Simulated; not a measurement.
Base system: NbN in the rock salt structure (space group Fm-3m, No. 225; a = 4.422 Å; relaxed with 0.1 eV smearing). Axes: x, y, z lie along the cube axes.

Calculations: PBE, no spin-orbit coupling.

It is then changed as follows: uniaxial strain ε_zz = +3.30 %, all other strain components held at zero, atoms relaxed at fixed cell.

Stress of the strained cell less that of the base (GPa, compression positive):
```
   -4.3     0.0     0.0
    0.0    -4.3     0.0
    0.0     0.0   -17.0
```

Which secant stiffness values (nonlinear terms included at this strain) does this give?

−Δσ_ii/ε with ε = 0.0330: C33 ≈ 516 GPa, C13 ≈ 131 GPa and C23 ≈ 131 GPa.

As a check, the harmonic strain energy ½ V₀ σ:ε is 19 meV/atom; the computed energy rise is 20 meV/atom.

Whether these cells are dynamically stable was not tested. All final runs are without spin polarisation.
